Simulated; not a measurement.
The reference is AlSb in the zinc blende structure (space group F-43m, No. 216; a = 6.177 Å). Axes: x, y, z lie along the cube axes.

All numbers come from r2SCAN/PAW, spin-orbit coupling left out.

For the base:

- Pressure: 0.00 GPa
- Band gap: 1.51 eV

One thing is altered: the cell is compressed by 1.04 % along z with no lateral relaxation; the atoms relax in the strained cell.

**Question.** What does the calculation give for the pressure, hole mass, band gap and energy relative to the base after the change?

**Answer.** The pressure (mean of the normal stresses, compression positive) goes from zero to 0.60 GPa; the hole mass amounts to 0.11 mₑ along z, 0.34 mₑ across (at Γ); the band gap decreases by 0.10 eV, from 1.51 eV to 1.41 eV; the energy increases by 0.9 meV/atom.

Spin-orbit coupling, missing from the scalar runs, can matter with Sb. Effective masses come from finite differences of ±0.01 Å⁻¹. Stability against distortions was not tested.
